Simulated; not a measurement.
## Effect of Te on a O site on SrO

Start from a 16-atom supercell of SrO in the rock salt structure (space group Fm-3m, No. 225; a = 5.160 Å) at its relaxed geometry.

It is then changed as follows: a neutral Te on a O site, atoms relaxed at fixed cell, starting from a slightly rattled geometry.

Method: r2SCAN, PAW, cutoff 500 eV, no spin-orbit coupling. Settings: 4×4×4 k-points, 0.01 eV Fermi–Dirac smearing.

```tsv
quantity	base	changed	shift
pressure	0.0 GPa	14.0 GPa	+14.0 GPa
largest displacement of a host atom from its site in the perfect cell	–	0.21 Å	–
mean distance from the defect site to its nearest host atoms	2.58 Å	2.79 Å	+0.21 Å
```

Final structure:

```yaml
crystal:
  lattice:
    - [0.00000, 5.15993, 5.15993]
    - [5.15993, 0.00000, 5.15993]
    - [5.15993, 5.15993, 0.00000]
  atoms:
    - { symbol: Te, position: [0.99941, 0.00069, 0.00101] }
    - { symbol: O, position: [0.99941, 0.00070, 0.50101] }
    - { symbol: O, position: [0.99945, 0.50070, 0.00101] }
    - { symbol: O, position: [0.99942, 0.50070, 0.50101] }
    - { symbol: O, position: [0.49940, 0.00066, 0.00105] }
    - { symbol: O, position: [0.49945, 0.00069, 0.50100] }
    - { symbol: O, position: [0.49944, 0.50069, 0.00099] }
    - { symbol: O, position: [0.49941, 0.50068, 0.50100] }
    - { symbol: Sr, position: [0.24942, 0.25070, 0.25100] }
    - { symbol: Sr, position: [0.26952, 0.27088, 0.73097] }
    - { symbol: Sr, position: [0.26951, 0.73060, 0.27121] }
    - { symbol: Sr, position: [0.26968, 0.73055, 0.73086] }
    - { symbol: Sr, position: [0.72912, 0.27079, 0.27120] }
    - { symbol: Sr, position: [0.72938, 0.27082, 0.73076] }
    - { symbol: Sr, position: [0.72932, 0.73050, 0.27110] }
    - { symbol: Sr, position: [0.74941, 0.75067, 0.75104] }
```

In so small a cell the defect repeats every few ångströms: this is an ordered compound, not a dilute defect. Seeded moments were not kept for Te on a O site. The defect cell is spin-polarised and ends with 0.0 μB.
